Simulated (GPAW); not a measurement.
# Input and output of a self-consistent single point for ZnCu₂GeS₄ (I-4, 8 atoms in the cell) (GPAW)

Level of theory: PBE, GPAW PAW datasets PBE (gpaw-data 1.0.1) (plane waves; GPAW).

This input was run:

```python
from ase import Atoms
from ase.units import GPa
from gpaw import GPAW

atoms = Atoms(['Cu', 'Cu', 'Zn', 'Ge', 'S', 'S', 'S', 'S'],
              cell=[[-2.701154, 2.701154, 5.410770],
                    [2.701154, -2.701154, 5.410770],
                    [2.701154, 2.701154, -5.410770]],
              scaled_positions=[[0.000000, 0.000000, 0.000000],
                                [0.750000, 0.250000, 0.500000],
                                [0.250000, 0.750000, 0.500000],
                                [0.500000, 0.500000, 0.000000],
                                [0.629000, 0.628000, 0.513000],
                                [0.115000, 0.116000, 0.487000],
                                [0.372000, 0.885000, 0.001000],
                                [0.884000, 0.371000, 0.999000]],
              pbc=True)

calc = GPAW(mode={'name': 'pw', 'ecut': 850},
            xc='PBE',
            kpts={'size': (4, 4, 4), 'gamma': True},
            occupations={'name': 'fermi-dirac', 'width': 0.1},
            nbands=-14,
            symmetry={'symmorphic': False, 'tolerance': 0.0005},
            maxiter=120,
            txt='-')

atoms.calc = calc

energy = atoms.get_potential_energy()
print('Energy (eV):', round(energy, 6))
forces = atoms.get_forces()
print('Forces (eV/Ang):')
print(forces.round(5))
stress = atoms.get_stress()
print('Stress (GPa, Voigt):', (stress / GPa).round(4))
```

Output, abridged:

```
Input parameters:
  kpts: {gamma: True,
         size: (4, 4, 4)}
  maxiter: 120
  mode: {ecut: 850,
         name: pw}
  nbands: -14
  occupations: {name: fermi-dirac,
                width: 0.1}
  symmetry: {symmorphic: False,
             tolerance: 0.0005}
  xc: PBE

species:
  Cu:
    name: Copper
    Z: 29.0
    valence: 11
    core: 18
    charge: 0.0
    file: Cu.PBE.gz

    # Using partial waves for Cu as LCAO basis

  Zn:
    name: Zinc
    Z: 30.0
    valence: 12
    core: 18
    charge: 0.0
    file: Zn.PBE.gz

    # Using partial waves for Zn as LCAO basis

  Ge:
    name: Germanium
    Z: 32.0
    valence: 4
    core: 28
    charge: 0.0
    file: Ge.PBE.gz

    # Using partial waves for Ge as LCAO basis

  S:
    name: Sulfur
    Z: 16.0
    valence: 6
    core: 10
    charge: 0.0
    file: S.PBE.gz

    # Using partial waves for S as LCAO basis

Reference energy: -239432.347778  # eV

Spin-paired calculation

Convergence criteria:
 Maximum [total energy] change in last 3 cyles: 0.0005 eV / valence electron
 Maximum integral of absolute [dens]ity change: 0.0001 electrons / valence electron
 Maximum integral of absolute [eigenst]ate change: 4e-08 eV^2 / valence electron
 Maximum number of scf [iter]ations: 120

Symmetries present (total): 4
Symmetries with fractional translations: 0
64 k-points: 4 x 4 x 4 Monkhorst-Pack grid + [1/8,1/8,1/8]
14 k-points in the irreducible part of the Brillouin zone
       k-points in crystal coordinates                weights
   0:     0.00000000    0.00000000    0.00000000          1/64
   1:     0.25000000   -0.25000000    0.00000000          4/64
   2:     0.25000000   -0.25000000    0.25000000          4/64
   [... 7 lines left out ...]
          ...
  13:     0.50000000    0.50000000    0.50000000          1/64

Wave functions: Plane wave expansion
  Cutoff energy: 850.000 eV
  Number of coefficients (min, max): 8866, 8938
  Pulay-stress correction: 0.000000 eV/Ang^3 (de/decut=0.000000)

Occupation numbers: Fermi-Dirac:
  width: 0.1000  # eV

Eigensolver

Densities:
  Coarse grid: 45*45*45 grid
  Fine grid: 90*90*90 grid
  Total Charge: 0.000000

Density mixing:
  Method: separate
  Backend: pulay
  Linear mixing parameter: 0.05
  old densities: 5
  Damping of long wavelength oscillations: 50

Hamiltonian:
  XC and Coulomb potentials evaluated on a 90*90*90 grid
  External potential:
    NoExternalPotential

XC parameters: PBE with 2 nearest neighbor stencil

Number of atoms: 8
Number of atomic orbitals: 47
Number of bands in calculation: 45
Number of valence electrons: 62
Bands to converge: occupied

Density initialized from atomic densities
  45 bands from LCAO basis set

Atomic positions and initial magnetic moments

Positions:
   0 Cu     0.000000    0.000000    0.000000    ( 0.0000,  0.0000,  0.0000)
   1 Cu    -0.000000    2.701154    2.705385    ( 0.0000,  0.0000,  0.0000)
   2 Zn     2.701154    0.000000    2.705385    ( 0.0000,  0.0000,  0.0000)
   3 Ge     0.000000    0.000000    5.410770    ( 0.0000,  0.0000,  0.0000)
   4 S      1.382991    1.388393    4.025613    ( 0.0000,  0.0000,  0.0000)
   5 S      1.318163    1.312761   -1.385157    ( 0.0000,  0.0000,  0.0000)
   6 S      1.388393   -1.382991    6.795927    ( 0.0000,  0.0000,  0.0000)
   7 S      1.312761    4.084145    1.385157    ( 0.0000,  0.0000,  0.0000)

Unit cell:
           periodic     x           y           z      points  spacing
  1. axis:    yes   -2.701154    2.701154    5.410770    45     0.1074
  2. axis:    yes    2.701154   -2.701154    5.410770    45     0.1074
  3. axis:    yes    2.701154    2.701154   -5.410770    45     0.0849

  Lengths:   6.623360   6.623360   6.623360
  Angles:  131.863782 131.863782  70.444254

Effective grid spacing dv^(1/3) = 0.1201

     iter     time        total  log10-change:
                         energy   eigst   dens
iter:   1 --:--:--   -35.078683
iter:   2 --:--:--   -34.277151   -0.72  -1.20
iter:   3 --:--:--   -33.630619   -1.60  -1.23
iter:   4 --:--:--   -33.104216   -1.35  -1.28
iter:   5 --:--:--   -33.072359   -2.02  -1.50
iter:   6 --:--:--   -36.387642   -0.66  -1.67
iter:   7 --:--:--   -33.025868   -0.84  -1.32
iter:   8 --:--:--   -33.038316   -1.73  -2.21
iter:   9 --:--:--   -33.031015c  -2.96  -2.35
iter:  10 --:--:--   -33.022959c  -3.12  -2.41
iter:  11 --:--:--   -33.088276   -2.23  -2.51
iter:  12 --:--:--   -33.019322   -2.55  -2.36
iter:  13 --:--:--   -33.019060   -3.21  -2.71
iter:  14 --:--:--   -33.021441c  -3.23  -2.71
iter:  15 --:--:--   -33.017880c  -3.69  -3.02
iter:  16 --:--:--   -33.017977c  -5.24  -3.38
iter:  17 --:--:--   -33.017996c  -6.25  -3.51
iter:  18 --:--:--   -33.018049c  -6.09  -3.53
iter:  19 --:--:--   -33.018035c  -6.94  -3.56
iter:  20 --:--:--   -33.017986c  -6.18  -3.64
iter:  21 --:--:--   -33.018059c  -6.28  -3.75
iter:  22 --:--:--   -33.018050c  -7.12  -3.89
iter:  23 --:--:--   -33.017994c  -6.32  -4.01c
iter:  24 --:--:--   -33.017992c  -7.66c -4.31c

Converged after 24 iterations.

Dipole moment: (0.339763, -0.339763, -0.000000) |e|*Ang

Energy contributions relative to reference atoms: (reference = -239432.347778)

Kinetic:         +6.579794
Potential:      -11.133749
External:        +0.000000
XC:             -29.067894
Entropy (-ST):   -0.026130
Local:           +0.616922
SIC:             +0.000000
--------------------------
Free energy:    -33.031057
Extrapolated:   -33.017992

Showing only first 2 kpts
 Kpt  Band  Eigenvalues  Occupancy
  0    29      4.91477    1.65739
  0    30      4.98087    1.42819
  0    31      5.01246    1.29110
  0    32      6.95297    0.00000

  1    29      4.39393    1.99774
  1    30      4.78015    1.89791
  1    31      5.78057    0.00168
  1    32      7.90166    0.00000

Fermi level: 5.07241

No gap
No difference between direct/indirect transitions
Energy (eV): -33.017992

Forces in eV/Ang:
  0 Cu    0.00000    0.00000    0.00000
  1 Cu    0.00000    0.00000    0.00000
  2 Zn    0.00000    0.00000    0.00000
  3 Ge    0.00000    0.00000    0.00000
  4 S    -0.59243   -0.21820    0.53471
  5 S     0.59243    0.21820    0.53471
  6 S    -0.21820    0.59243   -0.53471
  7 S     0.21820   -0.59243   -0.53471

Stress tensor:
     0.010486     0.000000     0.000000
     0.000000     0.010486     0.000000
     0.000000     0.000000     0.012718
Stress (GPa, Voigt): [1.68   1.68   2.0377 0.     0.     0.    ]
```

The run converged in 24 iterations. GPAW prints stress with tension positive.

The starting cell was generated: these elements placed on a structure prototype, without a prior relaxation; it need not be a known phase or ordering of this composition. Its lattice was rescaled by a random factor within 2.5 % of one. Spin polarisation is off. The run gives no clean gap (levels at the Fermi energy touch, overlap or are partly filled at this smearing), which alone does not show that the compound is a metal.

Cost on one core of a shared machine: roughly 2 min.
